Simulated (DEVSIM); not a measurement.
Device: abrupt In0.49Ga0.51P n-p junction, at 300 K.

```csv
layer (left to right),material,thickness (μm),Nd (cm⁻³),Na (cm⁻³),τn (s),τp (s)
1,In0.49Ga0.51P,0.110,8.5e16,-,2.1e-8,2.1e-8
2,In0.49Ga0.51P,160,-,2.7e16,2.1e-8,2.1e-8
```

Left contact: ohmic. Right contact: ohmic. Voltage is applied to the left contact. Recombination: SRH at mid-gap, radiative. Mobility is constant in doping.

Constants are typed, rounded textbook-type inputs, not results; the design itself was drawn at random and stands for no fabricated device. Values at 300 K.

```tsv
parameter	In0.49Ga0.51P
gap (eV)	1.89
affinity (eV)	4
permittivity	11.8
Nc (cm⁻³)	9e17
Nv (cm⁻³)	1.3e19
μn (cm²/Vs)	1500
μp (cm²/Vs)	80
B (cm³/s)	1e-10
```

Simulated with DEVSIM: 1D drift-diffusion, Boltzmann statistics, complete ionisation; no tunnelling, impact ionisation, image-force lowering or self-heating.

Task: Tabulate band edges, carrier densities and field at -1.3 V on the left contact.

Result: Energies count from the Fermi level of the right contact; mesh points crowd at the junctions.

| x (μm) | Ec (eV) | Ev (eV) | n (cm⁻³) | p (cm⁻³) | field (V/cm) |
|---|---|---|---|---|---|
| 0.000 | 1.361 | -0.529 | 8.5e16 | < 1e2 | 110 |
| 0.02654 | 1.361 | -0.528 | 8.3e16 | 6.0e9 | 380 |
| 0.06351 | 1.368 | -0.522 | 6.5e16 | 1.7e10 | 4700 |
| 0.09755 | 1.417 | -0.473 | 9.6e15 | 1.5e11 | 30000 |
| 0.1303 | 1.546 | -0.344 | 6.7e13 | 2.1e13 | 36000 |
| 0.1862 | 1.685 | -0.205 | 3.1e11 | 4.7e15 | 14000 |
| 0.3220 | 1.730 | -0.160 | 5.3e10 | 2.7e16 | 110 |
| 0.7962 | 1.730 | -0.160 | 5.0e10 | 2.7e16 | ≈ 0 |
| 1.759 | 1.730 | -0.160 | 4.4e10 | 2.7e16 | ≈ 0 |
| 3.871 | 1.730 | -0.160 | 3.5e10 | 2.7e16 | ≈ 0 |
| 9.003 | 1.730 | -0.160 | 1.9e10 | 2.7e16 | ≈ 0 |
| 26.93 | 1.730 | -0.160 | 2.5e9 | 2.7e16 | ≈ 0 |
| 63.32 | 1.730 | -0.160 | 4.0e7 | 2.7e16 | ≈ 0 |
| 114.9 | 1.730 | -0.160 | 120000 | 2.7e16 | ≈ 0 |
| 145.7 | 1.730 | -0.160 | 3300 | 2.7e16 | ≈ 0 |
| 153.8 | 1.730 | -0.160 | 1100 | 2.7e16 | ≈ 0 |
| 157.4 | 1.730 | -0.160 | 420 | 2.7e16 | ≈ 0 |
| 158.9 | 1.730 | -0.160 | 180 | 2.7e16 | ≈ 0 |
| 159.8 | 1.730 | -0.160 | < 1e2 | 2.7e16 | ≈ 0 |
| 160.0 | 1.730 | -0.160 | < 1e2 | 2.7e16 | ≈ 0 |
| 160.1 | 1.730 | -0.160 | < 1e2 | 2.7e16 | ≈ 0 |
| 160.1 | 1.730 | -0.160 | < 1e2 | 2.7e16 | ≈ 0 |
